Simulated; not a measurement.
## One base run on HgSe (P3_221, 6 atoms in the cell) and variants with one or two settings moved

```xyz
6
Lattice="4.3272 0.0000 0.0000 -2.1636 3.7474 0.0000 0.0000 0.0000 9.9134" Properties=species:S:1:pos:R:3 pbc="T T T"
Hg     3.1147     0.0000     6.6089
Hg    -1.5574     2.6974     3.3045
Hg     0.6062     1.0500     0.0000
Se     2.1156     0.0000     1.6522
Se    -1.0578     1.8321     8.2611
Se     1.1058     1.9153     4.9567
```

Base run A: PBEsol, default PAW files made with PBE, self-consistent single point.

Its settings: kpoints.mp_grid.grid = 5 5 2; hamiltonian.xc = pbesol; hamiltonian.pseudopotentials = {kind: paw} (the program's default PAW files); scf.occupations.method = gaussian; scf.occupations.width = 0.05 eV.

The starting cell was generated: these elements placed on a structure prototype, without a prior relaxation; it need not be a known phase or ordering of this composition. Its lattice was rescaled by a random factor within 2.5 % of one. Spin-orbit coupling is off. The program's pressure includes its estimate of the finite-basis (Pulay) stress.

ΔF is the free energy per atom less that of run A. A dash stands where there is no value to compare (another energy zero or no entropy term, no result, no spin, no clean gap, or a mesh too coarse for one). Total energies depend on the potentials, the functional and any Hubbard or dispersion term, so they are compared only between runs that share all of them.

Run A gave: pressure (GPa) 0.80; largest force (eV/Å) 0.425; gap on the mesh (eV) 1.082; k-points 10; valence electrons 108.

Runs:
- B: kpoints.mp_grid.grid: 5 5 2 → 4 4 2
- C: kpoints.mp_grid.grid: 5 5 2 → 3 3 1; hamiltonian.xc: pbesol → hse06 [HSE06]
- D: hamiltonian.dispersion: default → d3bj [PBEsol-D3BJ]
- E: scf.convergence.dr2_threshold: default (1e-07 eV) → 0.001 eV
- F: 1 x 1 x 2 supercell, mesh divided to match; kpoints.mp_grid.grid: 5 5 2 → 5 5 1
- G: crystal.symmetry.detect: default → false
- H: scf.mixing.algorithm: default (the program chose MSR1) → broyden
- I: scf.mixing.preconditioner: default (the program chose Resta) → resta; scf.mixing.eps_inf: default → 10
- J: scf.mixing.algorithm: default (the program chose MSR1) → broyden; scf.mixing.beta: default → 0.5

Task: What does run D change against A?

Result: The pressure goes from 0.80 to -1.14 GPa, the largest force moves little (0.425 to 0.419 eV/Å) and the gap on the mesh stays at 1.082 eV.

Task: What does run B change against A?

Result: The free energy goes up by 3.9 meV/atom, the pressure moves little (0.80 to 0.89 GPa), the largest force moves little (0.425 to 0.418 eV/Å) and the gap on the mesh hardly changes (1.082 to 1.078 eV).

```json
[
 {"run": "A", "ΔF (meV/atom)": "0.00", "pressure (GPa)": "0.80", "largest force (eV/Å)": "0.425", "gap on the mesh (eV)": "1.082", "k-points": "10", "valence electrons": "108"},
 {"run": "B", "ΔF (meV/atom)": "3.9", "pressure (GPa)": "0.89", "largest force (eV/Å)": "0.418", "gap on the mesh (eV)": "1.078", "k-points": "8", "valence electrons": "108"},
 {"run": "C", "ΔF (meV/atom)": "–", "pressure (GPa)": "3.06", "largest force (eV/Å)": "0.324", "gap on the mesh (eV)": "1.883", "k-points": "3", "valence electrons": "108"},
 {"run": "D", "ΔF (meV/atom)": "–", "pressure (GPa)": "-1.14", "largest force (eV/Å)": "0.419", "gap on the mesh (eV)": "1.082", "k-points": "10", "valence electrons": "108"},
 {"run": "E", "ΔF (meV/atom)": "0.00", "pressure (GPa)": "0.80", "largest force (eV/Å)": "0.425", "gap on the mesh (eV)": "1.082", "k-points": "10", "valence electrons": "108"},
 {"run": "F", "ΔF (meV/atom)": "0.00", "pressure (GPa)": "0.80", "largest force (eV/Å)": "0.425", "gap on the mesh (eV)": "1.082", "k-points": "5", "valence electrons": "216"},
 {"run": "G", "ΔF (meV/atom)": "0.00", "pressure (GPa)": "0.80", "largest force (eV/Å)": "0.425", "gap on the mesh (eV)": "1.082", "k-points": "26", "valence electrons": "108"},
 {"run": "H", "ΔF (meV/atom)": "0.00", "pressure (GPa)": "0.80", "largest force (eV/Å)": "0.425", "gap on the mesh (eV)": "1.082", "k-points": "10", "valence electrons": "108"},
 {"run": "I", "ΔF (meV/atom)": "0.00", "pressure (GPa)": "0.80", "largest force (eV/Å)": "0.425", "gap on the mesh (eV)": "1.082", "k-points": "10", "valence electrons": "108"},
 {"run": "J", "ΔF (meV/atom)": "0.00", "pressure (GPa)": "0.80", "largest force (eV/Å)": "0.425", "gap on the mesh (eV)": "1.082", "k-points": "10", "valence electrons": "108"}
]
```

Keys are those of the program.
